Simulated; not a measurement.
The parent structure is NiGe (space group Pnma, No. 62; a = 5.3250 Å, b = 3.4413 Å, c = 5.8000 Å; non-magnetic).

Structures relaxed with DFT with r2SCAN, PAW potentials and a 500 eV plane-wave cutoff, scalar-relativistic without spin-orbit coupling.

Base:

Simulated powder pattern, Co Kα, λ = 1.79026 Å (kinematic, ideal powder, no thermal factors, no anomalous dispersion; the 10 strongest lines at most, above 2 %, up to 2θ = 90°):

```csv
2θ (°),I/Imax (%),hkl
40.49,100,(111)
41.15,54,(102)
50.31,23,(210)
51.86,63,(112)
53.77,98,(211)
54.31,34,(202)
62.69,39,(020)
63.66,25,(301)
64.15,41,(013)
77.78,17,(122)
```

The change: full substitution Ge → C, then cell and atoms are relaxed.

Question: Where do the lines fall after the change?

Answer: 
Simulated powder pattern, Co Kα, λ = 1.79026 Å (kinematic, ideal powder, no thermal factors, no anomalous dispersion; the 10 strongest lines at most, above 2 %, up to 2θ = 90°):

| 2θ (°) | I/Imax (%) | hkl |
|---|---|---|
| 30.31 | 3.0 | (101) |
| 43.39 | 43 | (200) |
| 43.41 | 48 | (002) |
| 43.52 | 100 | (011) |
| 48.95 | 3.2 | (111) |
| 63.05 | 41 | (202) |
| 63.14 | 90 | (211) |
| 71.57 | 3.2 | (103) |
| 79.75 | 22 | (013) |
| 79.98 | 12 | (020) |

The indices refer to each structure's own conventional cell; one index is shown for lines that coincide.

Whether these cells are dynamically stable was not tested. As relaxed here, NiC is a hypothetical phase, not in the database extracts checked. Starting moments died away, wholly or in part, for Ge → C and the base; another magnetic solution may exist. All final runs are without spin polarisation.
